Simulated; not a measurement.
Consider interstitial B in bcc Nb, neutral cell. The step: a concerted move, in which B travels most; the atom moves 1.65 Å along (0.00, 0.00, -0.50) of the unit cell; the moving atom starts with neighbours 2 Nb at 2.10, 4 Nb at 2.29 Å and ends with 2 Nb at 2.10, 4 Nb at 2.29 Å. DFT values are from the program (plane-wave PAW, 420 eV unless said) in a cell of 36 host sites, spin-restricted, static, with no finite-size correction. Sites that were not tried may lie lower. For the PBE band: the saddle point's order was not checked, and it lies on a symmetry element of the cell, where a band can be held.

| Level | Forward barrier (eV) | Cost of the band or of the saddle's single point |
|---|---|---|
| CHGNet universal potential (has no charge state), its own band | 0.63 | - |
| PBE, a 2×2×3 k-point mesh shifted by half a step, band relaxed | 0.91 | roughly 60 core-minutes |
| PBE, a 3×3×4 k-point mesh shifted by half a step, same geometries | 0.85 | roughly 4 core-minutes |
| r2SCAN at 500 eV, a 2×2×3 k-point mesh shifted by half a step, same geometries | (withheld) | around 4 core-minutes (rough) |

Task: Fill in the missing entries.

Result: 
- r2SCAN at 500 eV, a 2×2×3 k-point mesh shifted by half a step, same geometries, Forward barrier (eV): 0.90

The program is a first-principles code.
